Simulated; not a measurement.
Band offsets of InP less GaP at a (001) junction, both in the zinc blende type on the lattice of GaP, plain interfaces, from a 12/6 superlattice relaxed at PBE. Every level ran on that geometry; hybrids on coarser meshes.

Levels used, each named beside its values: PBE (plane waves to 420 eV, PAW); HSE06 (plane waves to 420 eV, PAW); HSE06 with spin-orbit coupling (plane waves to 420 eV, PAW). Geometries and values that name no level are of the first. Values not marked SOC have no spin–orbit coupling; PBE gaps are too small against experiment. Its k-point mesh 6×6×1, Fermi–Dirac width 0.01 eV. HSE06 ran on meshes of its own (5×5×4, 5×5×3, 4×4×1, 4×4×3); its edges and gaps are taken over the mesh and over extra points off it, mostly where PBE has its edges.

```
level                     valence offset (eV)  conduction offset (eV)  alignment
------------------------  -------------------  ----------------------  ---------
PBE                                     +0.41                   -0.73     type I
HSE06 edges, PBE line-up                  [?]                     [?]        [?]
HSE06                                     [?]                     [?]          –
HSE06+SOC                                 [?]                     [?]        [?]
```

Task: Complete the blanks.

Result: 
- HSE06 edges, PBE line-up, valence offset (eV): +0.44
- HSE06 edges, PBE line-up, conduction offset (eV): -0.67
- HSE06 edges, PBE line-up, alignment: type I
- HSE06, valence offset (eV): +0.43
- HSE06, conduction offset (eV): -0.68
- HSE06+SOC, valence offset (eV): +0.43
- HSE06+SOC, conduction offset (eV): -0.68
- HSE06+SOC, alignment: type I

Against the last row, PBE's valence offset differs by -0.02 eV and its conduction offset by -0.05 eV (PBE less that row).
